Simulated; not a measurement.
This concerns the reaction energy. Reaction: 1/32 In16Ga16Sb17As15 (P1) → 1/2 InSb (zinc blende) + 15/32 GaAs (zinc blende) + 1/32 GaSb (zinc blende). The sign is products less reactants.

InSb (zinc blende, F-43m), 2 atoms in the cell, k-point mesh 10×10×10 on the run's own vectors.
```yaml
crystal:
  lattice:
    - [0.00000, 3.31748, 3.31748]
    - [3.31748, 0.00000, 3.31748]
    - [3.31748, 3.31748, 0.00000]
  atoms:
    - { symbol: In, position: [0.00000, 0.00000, 0.00000] }
    - { symbol: Sb, position: [0.25000, 0.25000, 0.25000] }
```

GaAs (zinc blende, F-43m), 2 atoms in the cell, k-point mesh 10×10×10 on the run's own vectors.
```
CELL_PARAMETERS angstrom
      0.00000     2.87278     2.87278
      2.87278     0.00000     2.87278
      2.87278     2.87278     0.00000
ATOMIC_POSITIONS crystal
  Ga 0.00000 0.00000 0.00000
  As 0.25000 0.25000 0.25000
```

GaSb (zinc blende, F-43m), 2 atoms in the cell, k-point mesh 10×10×10 on the run's own vectors.
```
GaSb
1.0
    0.00000     3.10713     3.10713
    3.10713     0.00000     3.10713
    3.10713     3.10713     0.00000
Ga Sb
1 1
Cartesian
  0.00000   0.00000   0.00000
  1.55356   1.55356   1.55356
```

In16Ga16Sb17As15 (P1), 64 atoms in the cell, strained: lattice held at the given values; this is a structure built by hand that this text hasn't matched to a measured one, k-point mesh 2×2×2 on the run's own vectors.
```
CELL_PARAMETERS angstrom
     12.19200     0.00000     0.00000
      0.00000    12.19200     0.00000
      0.00000     0.00000    12.19200
ATOMIC_POSITIONS crystal
  Ga 0.98950 0.99045 0.00521
  In 0.99344 0.24588 0.24953
  In 0.26125 0.98866 0.24163
  Ga 0.23785 0.25351 0.98724
  Sb 0.12524 0.11958 0.11266
  Sb 0.12323 0.37599 0.38108
  Sb 0.38445 0.11893 0.38244
  Sb 0.37231 0.36724 0.11448
  Ga 0.99957 0.00557 0.50678
  Ga 0.99768 0.25379 0.74552
  In 0.24299 0.99857 0.73853
  In 0.24928 0.24547 0.51584
  As 0.10773 0.12679 0.62802
  As 0.11990 0.36410 0.86701
  Sb 0.37193 0.12597 0.87705
  As 0.37740 0.38004 0.62581
  In 0.99573 0.50009 0.98336
  Ga 0.98591 0.76102 0.24145
  In 0.24988 0.50497 0.24723
  Ga 0.25959 0.75102 0.99931
  Sb 0.11915 0.63890 0.11938
  Sb 0.11200 0.87806 0.37368
  Sb 0.39065 0.63106 0.37129
  As 0.38317 0.85910 0.11949
  In 0.98313 0.49800 0.51064
  Ga 0.98806 0.74455 0.76088
  In 0.25630 0.49467 0.76268
  In 0.25731 0.76003 0.50555
  Sb 0.12114 0.62906 0.63732
  Sb 0.11868 0.86805 0.88080
  As 0.37285 0.63524 0.87824
  As 0.38926 0.88395 0.62487
  In 0.50947 0.99236 0.00447
  In 0.51762 0.24943 0.25005
  Ga 0.75284 0.99583 0.24120
  Ga 0.74437 0.24322 0.00462
  As 0.63859 0.11891 0.12535
  As 0.64050 0.37494 0.37698
  Sb 0.86299 0.11823 0.38455
  Sb 0.85896 0.38047 0.12409
  Ga 0.50827 0.99918 0.50835
  In 0.50387 0.25056 0.73992
  In 0.73987 0.00102 0.75095
  Ga 0.74648 0.25586 0.50715
  As 0.62680 0.12615 0.61346
  Sb 0.63721 0.38000 0.87343
  Sb 0.87895 0.12898 0.88032
  As 0.86485 0.36742 0.63533
  In 0.50361 0.51636 0.00103
  Ga 0.50791 0.75068 0.23703
  Ga 0.73404 0.50474 0.25005
  Ga 0.75390 0.74915 0.00135
  As 0.63390 0.63465 0.12757
  Sb 0.62502 0.87537 0.37212
  Sb 0.86453 0.63020 0.36631
  As 0.86813 0.87487 0.12103
  In 0.51585 0.49532 0.50526
  In 0.50712 0.74958 0.75018
  Ga 0.75985 0.50588 0.74583
  Ga 0.74329 0.74583 0.50226
  As 0.63986 0.62318 0.62907
  As 0.63395 0.86486 0.88271
  As 0.86398 0.62986 0.87030
  Sb 0.87686 0.86860 0.62269
```

Computed with an electronic-structure code (plane waves, PAW), the program's default PAW set, cutoff 420 eV, 500 eV for r2SCAN. The structures are at rest with PBE, within the held lattices; other levels are single points on them. Neutral cells; Fermi-Dirac smearing of at most 0.05 eV in the solids, energies taken to zero width. The lattices are those relaxed with PBE or held as stated, so at other levels the solids can be strained, which adds to the spread. Larger cells are relaxed from a start prepared with the learned potential CHGNet, on a coarser mesh till forces fall under 0.03 eV/Å, which some starts already meet. A dispersion term (D3(BJ), or D4 for r2SCAN) was computed beside these levels and is taken off wherever the name lacks it. The PAW files were made for PBE and serve at the other functionals too. Space groups of crystals are read within 0.01 Å. Static lattices, no vibrational contributions. Cells are local rest points, mostly with their start's symmetry. The runs are scalar-relativistic, without spin-orbit coupling.

Problem. Give the value at the level PBE.

Solution. -0.13 eV, for 1/32 In16Ga16Sb17As15 (P1) → 1/2 InSb (zinc blende) + 15/32 GaAs (zinc blende) + 1/32 GaSb (zinc blende).

Problem. List the value at the remaining levels and say how far they part.

Solution. 
```
Functional  value (eV)  less PBE
----------  ----------  --------
r2SCAN           -0.11      0.02
```

The levels shown span only 0.02 eV, too little to tell them apart.

The program is a code for electronic structure.
